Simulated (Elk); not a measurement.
**A self-consistent single point of a sheet of TaS2 (3 atoms in the cell) with Elk**

Level of theory: PBE, all-electron FP-LAPW, Elk's shipped species files, default APW+lo basis (Elk).

Input as run:

```
tasks
  0

xctype
  20

rgkmax
  7.0

rmtscf
  0.9

stype
  3

swidth
  0.00183747

avec
    6.7895415817   -0.0000003310    0.0000000000
   -3.3947705042    5.8799156554    0.0000000000
    0.0000000000    0.0000000000   31.9747612924

sppath
  './'

atoms
  2   : nspecies
  'Ta.in'   : spfname
  1   : natoms; atposl, bfcmt below
  0.0000000000  0.0000000000  0.5000000000    0.0 0.0 0.0
  'S.in'   : spfname
  2   : natoms; atposl, bfcmt below
  0.3333333333  0.6666666667  0.5862960000    0.0 0.0 0.0
  0.6666666667  0.3333333333  0.4137040000    0.0 0.0 0.0

ngridk
  6 6 1
```

Log, with long lists cut:

```
│ Elk code version 10.2.4 │

All units are atomic (Hartree, Bohr, etc.)

│ Ground-state run starting from atomic densities │

Lattice vectors :
   6.789541582     -0.3310000000E-06   0.000000000
  -3.394770504       5.879915655       0.000000000
   0.000000000       0.000000000       31.97476129

Unit cell volume      :    1276.494205
Brillouin zone volume :   0.1943214568

Muffin-tin inner radius fraction :   0.1000000000E-01

Nuclei treated as point charges

Species :    1 (Ta)
 parameters loaded from : Ta.in
 name : tantalum
 nuclear charge    :   -73.00000000
 electronic charge :    73.00000000
 atomic mass :    329847.8433
 muffin-tin radius :    2.520000000
 number of radial points in muffin-tin :    697
 atomic positions (lattice), magnetic fields (Cartesian) :
   1 :   0.00000000  0.00000000  0.00000000    0.00000000  0.00000000  0.00000000

Species :    2 (S)
 parameters loaded from : S.in
 name : sulphur
 nuclear charge    :   -16.00000000
 electronic charge :    16.00000000
 atomic mass :    58450.91926
 muffin-tin radius :    1.980000000
 number of radial points in muffin-tin :    397
 atomic positions (lattice), magnetic fields (Cartesian) :
   1 :   0.33333333 -0.33333333  0.08629600    0.00000000  0.00000000  0.00000000
   2 :  -0.33333333  0.33333333 -0.08629600    0.00000000  0.00000000  0.00000000

Total number of atoms per unit cell :    3

Spin treatment :
 spin-unpolarised

Number of Bravais lattice symmetries :   24
Number of crystal symmetries         :   12
Crystal has inversion symmetry
Real symmetric eigensolver will be used

k-point grid :      6     6     1
k-point offset :    0.000000000       0.000000000       0.000000000
k-point set is reduced with full crystal symmetry group
Total number of k-points :        7

Muffin-tin radius times maximum |G+k| :    7.000000000
 using average radius
Maximum |G+k| for APW functions       :    3.240740741
Maximum (1/2)|G+k|²                   :    5.251200274
Maximum |G| for potential and density :    12.00000000
 potential will be trimmed for |G| > 2 gkmax
Constant for pseudocharge density :    8
Radial integration step length :    4

G-vector grid sizes :     27    27   125
Number of G-vectors :    37185

Maximum angular momentum used for
 APW functions                      :    8
 outer part of muffin-tin           :    6
 inner part of muffin-tin           :    1

Total nuclear charge    :   -105.0000000
Total core charge       :    66.00000000
Total valence charge    :    39.00000000
Total excess charge     :    0.000000000
Total electronic charge :    105.0000000

Effective Wigner radius, rₛ :    1.426418556

Number of empty states         :   12
Total number of valence states :   32
Total number of core states    :   66

Total number of local-orbitals :   37

Exchange-correlation functional :     20     0     0
 Perdew-Burke-Ernzerhof, Phys. Rev. Lett. 77, 3865 (1996)
 gradient requirement :    1
 generalised gradient approximation (GGA)

Smearing type :    3
 Fermi-Dirac
Smearing width :   0.1837470000E-02
Effective electronic temperature (K) :    580.2271348

Mixing type :    3
 Broyden mixing, J. Phys. A: Math. Gen. 17, L317 (1984)

Kohn-Sham potential initialised from atomic data
│ Self-consistent loop started │
│ Loop number : 1 │
 total energy                :     -16405.4914107
│ Loop number : 2 │
 total energy                :     -16406.4139878
RMS change in Kohn-Sham potential (target) :   0.3941530719     (  0.1000000000E-05)
Absolute change in total energy (target)   :   0.9225771143     (  0.1000000000E-03)
│ Loop number : 3 │
 total energy                :     -16406.2083485
RMS change in Kohn-Sham potential (target) :   0.3862258085     (  0.1000000000E-05)
Absolute change in total energy (target)   :   0.2500502887E-01 (  0.1000000000E-03)
│ Loop number : 4 │
 total energy                :     -16410.1828722
RMS change in Kohn-Sham potential (target) :   0.3154508804     (  0.1000000000E-05)
Absolute change in total energy (target)   :    3.980774923     (  0.1000000000E-03)
│ Loop number : 5 │
 total energy                :     -16415.3977576
RMS change in Kohn-Sham potential (target) :   0.1938402918     (  0.1000000000E-05)
Absolute change in total energy (target)   :    6.210079134     (  0.1000000000E-03)
   [... lines left out ...]
Absolute change in total energy (target)   :   0.1846860607E-02 (  0.1000000000E-03)
│ Loop number : 16 │
 total energy                :     -16424.8122532
RMS change in Kohn-Sham potential (target) :   0.1140557155E-04 (  0.1000000000E-05)
Absolute change in total energy (target)   :   0.8955539670E-04 (  0.1000000000E-03)
│ Loop number : 17 │
 total energy                :     -16424.8129607
RMS change in Kohn-Sham potential (target) :   0.3345612361E-05 (  0.1000000000E-05)
Absolute change in total energy (target)   :   0.7298251294E-03 (  0.1000000000E-03)
│ Loop number : 18 │
 total energy                :     -16424.8125005
RMS change in Kohn-Sham potential (target) :   0.1745683899E-05 (  0.1000000000E-05)
Absolute change in total energy (target)   :   0.2777074478E-03 (  0.1000000000E-03)
│ Loop number : 19 │
 total energy                :     -16424.8126017
RMS change in Kohn-Sham potential (target) :   0.4513087557E-06 (  0.1000000000E-05)
Absolute change in total energy (target)   :   0.3181739521E-04 (  0.1000000000E-03)
Convergence targets achieved

│ Loop number : 20 │

Energies :
 Fermi                       :    -0.427000966574E-01
 sum of eigenvalues          :     -10049.6167076
 electron kinetic            :      18342.9449506
 core electron kinetic       :      17728.2610950
 Coulomb                     :     -34398.7656341
 Coulomb potential           :     -27910.8490942
 nuclear-nuclear             :      1706.75846456
 electron-nuclear            :     -44300.1991031
 Hartree                     :      8194.67500447
 Madelung                    :     -20443.3410870
 xc potential                :     -481.712563994
 exchange                    :     -363.371722240
 correlation                 :     -5.61974418968
 electron entropic           :    -0.485289732389E-03
 total energy                :     -16424.8126352

Density of states at Fermi energy :    35.57658074
 (states/Hartree/unit cell)

Estimated indirect band gap :   0.1187744071E-01
 from k-point      2 to k-point      6
Estimated direct band gap   :   0.3057056407E-01
 at k-point      1

Charges :
 core                        :    66.00000000
 valence                     :    39.00000000
 interstitial                :    6.674881741
 muffin-tins (core leakage)
  species :    1 (Ta)
   atom    1                 :    70.66670463     (  0.1526698895E-05)
  species :    2 (S)
   atom    1                 :    13.82920681     (  0.2984129199E-03)
   atom    2                 :    13.82920681     (  0.2984129199E-03)
 total in muffin-tins        :    98.32511826
 total calculated charge     :    104.9863681
 total charge                :    105.0000000
 error                       :   0.1363191704E-01

│ Self-consistent loop stopped │
```

The run converged in 20 iterations. The count includes the last loop, which Elk runs after its targets are met.

The starting cell was generated: these elements placed on a structure prototype, without a prior relaxation; it need not be a known phase or ordering of this composition. Its lattice was rescaled in the plane by a random factor within 2.5 % of one. Spin-orbit coupling is off. Spin polarisation is off. Values depend on the basis (sphere radii, cutoffs, local orbitals), which need not be converged. The log's line on a gap gives a spacing of levels on this mesh, which the program prints for metals too.
